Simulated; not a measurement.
Data:

End structure of N2 on the (111) surface of silicon (2x2 Si adatom at T4; a constructed slab, bottom: 4 H on 4 bottom sites), one in a cell of 52 Å², started at the site 'over Si at depth 1.3 Å':

```yaml
crystal:
  lattice:
    - [7.73575, 0.00000, 0.00000]
    - [-3.86787, 6.69935, 0.00000]
    - [0.00000, 0.00000, 32.50000]
  atoms:
    - { symbol: Si, position: [0.00000, 0.00000, 0.34132] }
    - { symbol: Si, position: [0.50000, 0.00000, 0.34132] }
    - { symbol: Si, position: [0.00000, 0.50000, 0.34132] }
    - { symbol: Si, position: [0.50000, 0.50000, 0.34132] }
    - { symbol: Si, position: [0.16667, 0.33333, 0.36561] }
    - { symbol: Si, position: [0.66667, 0.33333, 0.36561] }
    - { symbol: Si, position: [0.16667, 0.83333, 0.36561] }
    - { symbol: Si, position: [0.66667, 0.83333, 0.36561] }
    - { symbol: Si, position: [0.16722, 0.33278, 0.43868] }
    - { symbol: Si, position: [0.66557, 0.33278, 0.43868] }
    - { symbol: Si, position: [0.16722, 0.83443, 0.43868] }
    - { symbol: Si, position: [0.66667, 0.83333, 0.43721] }
    - { symbol: Si, position: [0.33333, 0.16667, 0.46410] }
    - { symbol: Si, position: [0.83159, 0.16318, 0.46205] }
    - { symbol: Si, position: [0.33682, 0.66841, 0.46205] }
    - { symbol: Si, position: [0.83159, 0.66841, 0.46205] }
    - { symbol: Si, position: [0.33333, 0.16667, 0.53700] }
    - { symbol: Si, position: [0.82753, 0.15511, 0.53428] }
    - { symbol: Si, position: [0.34489, 0.67247, 0.53428] }
    - { symbol: Si, position: [0.82754, 0.67246, 0.53428] }
    - { symbol: Si, position: [0.00112, 0.00057, 0.56175] }
    - { symbol: Si, position: [0.49943, 0.00057, 0.56177] }
    - { symbol: Si, position: [0.99999, 0.50001, 0.54628] }
    - { symbol: Si, position: [0.49943, 0.49888, 0.56175] }
    - { symbol: Si, position: [0.97720, 0.98865, 0.63545] }
    - { symbol: Si, position: [0.51133, 0.98867, 0.63547] }
    - { symbol: Si, position: [0.99990, 0.50010, 0.61643] }
    - { symbol: Si, position: [0.51135, 0.52280, 0.63545] }
    - { symbol: Si, position: [0.15885, 0.34115, 0.65022] }
    - { symbol: Si, position: [0.68210, 0.34112, 0.65027] }
    - { symbol: Si, position: [0.15888, 0.81790, 0.65027] }
    - { symbol: Si, position: [0.66664, 0.83336, 0.67041] }
    - { symbol: H, position: [0.00112, 0.00056, 0.29505] }
    - { symbol: H, position: [0.49944, 0.00056, 0.29505] }
    - { symbol: H, position: [0.00000, 0.50000, 0.29505] }
    - { symbol: H, position: [0.49944, 0.49888, 0.29505] }
    - { symbol: Si, position: [0.99996, 0.50004, 0.69197] }
    - { symbol: N, position: [0.33071, 0.16929, 0.73339] }
    - { symbol: N, position: [0.32347, 0.17653, 0.76718] }
```

Slab: 39 atoms, 12.9 Å thick at the start with caps and adatoms under the adsorbate (thin: gaps and levels are the slab's own); k 3x3x1, smearing 0.01 eV, dipole-corrected; 20 atoms held, the rest relaxed; symmetry of the start imposed; no spin, no spin-orbit, no U. At the end no host atom lies within bonding distance. In D3-corrected PBE it is, or lies within 0.03 eV of, the lowest of the starts that converged.

A negative adsorption energy means that the adsorbate is more stable on the surface than in its reference.

Task: Predict the gap of the slab on its k-mesh from PBE with D3(BJ) dispersion run with an electronic-structure code.

Result: 0.64 eV

Task: What is the computed change of the step from the bottom to the top vacuum level, against the clean slab (PBE with D3(BJ) dispersion)?

Result: 0.020 eV

Task: Give the adsorption energy against N2(g) at the level PBE with D3(BJ) dispersion.

Result: -146 meV

Task: What highest filled level below the top vacuum level does PBE with D3(BJ) dispersion give?

Result: 4.96 eV
